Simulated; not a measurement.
Here is the system:

End structure of SiH3 on the 1x1 (10-10) surface of wurtzite AlN (cut with top plane Al + N), one in a 2x1 cell, started at the site 'bridge Al-Al-Al-N (span 3.1 Å)':

```
CELL_PARAMETERS angstrom
      6.26051     0.00000     0.00000
      0.00000     5.01816     0.00000
      0.00000     0.00000    28.50000
ATOMIC_POSITIONS crystal
  Al 0.25000 0.02241 0.35083
  Al 0.75000 0.02241 0.35083
  N  0.25000 0.37314 0.34316
  N  0.75000 0.37314 0.34316
  Al 0.00000 0.48987 0.37024
  Al 0.50000 0.48987 0.37024
  N  0.00000 0.87145 0.37292
  N  0.50000 0.87145 0.37292
  Al 0.00000 0.99850 0.43815
  Al 0.50000 0.99850 0.43815
  N  0.00000 0.37756 0.43675
  N  0.50000 0.37756 0.43675
  Al 0.25000 0.49439 0.46754
  Al 0.75000 0.49439 0.46754
  N  0.25000 0.87668 0.46832
  N  0.75000 0.87668 0.46832
  Al 0.25004 0.99650 0.53196
  Al 0.74960 0.99525 0.53245
  N  0.24963 0.37714 0.53138
  N  0.75123 0.37752 0.53169
  Al 0.00196 0.49669 0.56289
  Al 0.49913 0.49710 0.56201
  N  0.00214 0.87757 0.56353
  N  0.49722 0.87735 0.56368
  Al 0.99319 0.99279 0.62787
  Al 0.50444 0.99300 0.62855
  N  0.00296 0.37364 0.62756
  N  0.50007 0.37214 0.62541
  Al 0.25612 0.48715 0.65927
  Al 0.74850 0.51477 0.65083
  N  0.24781 0.87447 0.65991
  N  0.74959 0.86984 0.65619
  Si 0.21476 0.94054 0.72122
  H  0.42165 0.98897 0.74563
  H  0.06417 0.16913 0.72901
  H  0.11165 0.69449 0.74159
```

Set-up: 36 atoms, 8.9 Å thick at the start under the adsorbate (thin: gaps and levels are the slab's own); mesh 3x4x1; 0.01 eV smearing; dipole correction on; 16 atoms held, the rest relaxed; no symmetry held; spin-polarised, ending with about 0.8 μB a cell; orders that need a larger cell were not tried, no spin-orbit, no U, no dispersion correction. At the end its Si is bonded to a surface N (1.79 Å); the nearest Al is 2.89 Å away. In PBE it is, or lies within 0.03 eV of, the lowest of the starts that converged.

A negative adsorption energy means that the adsorbate is more stable on the surface than in its reference.

Task: What change of the step from the bottom to the top vacuum level, against the clean slab does the program with PBE give?

Result: 0.35 eV

Task: What adsorption energy against SiH4(g) − ½ H2(g) does PBE give?

Result: -0.18 eV
